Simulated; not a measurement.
The parent structure is CuAu (space group P4/mmm, No. 123; relaxed with 0.1 eV smearing).

```
CELL_PARAMETERS angstrom
      2.86941     0.00000     0.00000
      0.00000     2.86941     0.00000
      0.00000     0.00000     3.64523
ATOMIC_POSITIONS crystal
  Cu 0.00000 0.00000 0.00000
  Au 0.50000 0.50000 0.50000
```

Cartesian axes are those of the cell as printed.

Computed with DFT with PBE, PAW potentials and a 420 eV plane-wave cutoff, scalar-relativistic without spin-orbit coupling.

Base values:

The shortest interatomic distance is 5.154 bohr and the band gap is zero.

The change: uniaxial strain ε_xx = +1.00 %, all other strain components held at zero; the atoms relax in the strained cell.

Problem. What happens to the stress, energy relative to the base, shortest interatomic distance and band gap?

Solution. The stress (xx, yy, zz, yz, xz, xy; compression positive) comes out as (-1.6, -1.2, -1.3, 0.0, 0.0, 0.0) GPa; the energy rises by 0.7 meV/atom; the shortest interatomic distance grows by 0.014 bohr (5.154 bohr → 5.168 bohr); the band gap is still zero.

Stability against distortions was not tested. The final runs are not spin-polarised.
